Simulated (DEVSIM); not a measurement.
Device: Cr/Ta2O5/SiO2/n-Si capacitor, at 300 K.

| layer (left to right) | material | thickness (nm) | Nd (cm⁻³) |
|---|---|---|---|
| 1 | Ta2O5 | 2.30 | - |
| 2 | SiO2 | 1.40 | - |
| 3 | Si | 1400 | 1.6e17 |

Metal gate on the left, work function 4.5 eV. Fixed charge at the semiconductor interface 0 cm⁻² (in units of +e); no interface traps.

This is a model device: material constants are rounded textbook-type values typed into the input, and sizes, dopings and lifetimes were drawn at random. Values at 300 K.

| parameter | Ta2O5 | SiO2 | Si |
|---|---|---|---|
| gap (eV) | 4.4 | 9 | 1.124 |
| affinity (eV) | 3.3 | 0.9 | 4.05 |
| permittivity | 24 | 3.9 | 11.7 |
| Nc (cm⁻³) | - | - | 2.86e19 |
| Nv (cm⁻³) | - | - | 3.1e19 |

Simulated with DEVSIM: 1D Poisson equation in equilibrium, Boltzmann statistics, complete ionisation; no quantum confinement or tunnelling. Metal contacts follow the ideal Schottky-Mott rule: no Fermi-level pinning, no interface dipoles.

Question: Give the band bending (positive: bands bend down) and minority sheet density.

Answer: 
```json
[
 {"Vg (V)": "-0.9", "ψs (V)": "-0.977", "minority carriers (cm⁻²)": "1.5e12"},
 {"Vg (V)": "-0.6", "ψs (V)": "-0.811", "minority carriers (cm⁻²)": "4.1e9"},
 {"Vg (V)": "-0.3", "ψs (V)": "-0.532", "minority carriers (cm⁻²)": "< 1e8"},
 {"Vg (V)": "0", "ψs (V)": "-0.259", "minority carriers (cm⁻²)": "< 1e8"},
 {"Vg (V)": "0.3", "ψs (V)": "-0.011", "minority carriers (cm⁻²)": "< 1e8"},
 {"Vg (V)": "0.6", "ψs (V)": "0.114", "minority carriers (cm⁻²)": "< 1e8"}
]
```
